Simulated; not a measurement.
```
CELL_PARAMETERS angstrom
     -2.93405     2.93405     5.65406
      2.93405    -2.93405     5.65406
      2.93405     2.93405    -5.65406
ATOMIC_POSITIONS crystal
  Se 0.39990 0.40599 0.53426
  Se 0.59401 0.12827 0.99391
  Se 0.87173 0.86564 0.46574
  Se 0.13436 0.60010 0.00609
  Ga 0.75000 0.25000 0.50000
  Ga 0.50000 0.50000 0.00000
  Cd 0.00000 0.00000 0.00000
```

No spin polarisation.

All numbers come from plane-wave PAW DFT at the PBE level (unnamed code 420 eV), no spin-orbit coupling. Γ-centred 8×8×8 mesh, Fermi–Dirac width 0.05 eV.

Problem. What electron mass does the calculation give?

Solution. 0.16 mₑ along z, 0.13 mₑ across (at Γ).

Problem. What is the computed valence-band top at Γ (three highest levels, from the VBM)?

Solution. 0.00, 0.00, -0.09 eV.

The levels and masses belong to the bands next to the band gap. The cells carry an imposed strain or load. Effective masses come from finite differences of ±0.01 Å⁻¹. Whether these cells are dynamically stable was not tested. The cell was made from CdGa₂Se₄ (space group I-4, No. 82) by this change: uniaxial strain ε_zz = +3.00 %.
